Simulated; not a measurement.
C axis length of LiGaO₂ (R-3m, No. 166, 4 atoms in the primitive cell; the c axis is that of the conventional hexagonal cell; start mp-8002; a measured phase of this formula has another space group) at several levels of theory

No measured value is used here.

```json
[
 {"level (code)": "LDA", "value (Å)": "14.174"},
 {"level (code)": "PBE", "value (Å)": "___"},
 {"level (code)": "PBEsol", "value (Å)": "___"},
 {"level (code)": "PBE-D3(BJ)", "value (Å)": "14.377"},
 {"level (code)": "PBE-D4", "value (Å)": "14.391"},
 {"level (code)": "r²SCAN", "value (Å)": "14.407"},
 {"level (code)": "r²SCAN-D4", "value (Å)": "14.327"},
 {"level (code)": "HSE06", "value (Å)": "14.418"}
]
```

**Question.** What belongs in the gaps?

**Answer.** 
- PBE, value (Å): 14.623
- PBEsol, value (Å): 14.433

LDA, PBE, PBEsol, PBE-D3(BJ), PBE-D4, r²SCAN, r²SCAN-D4, HSE06: the relaxation could not lower the start's symmetry, so the cell can be a saddle point above a distorted one. K meshes differ between the levels. The program's density-functional and Hartree–Fock values are scalar-relativistic unless marked +SOC, with PAW data made under PBE.

A start named mp-… is a Materials Project structure, which need not be a measured phase.
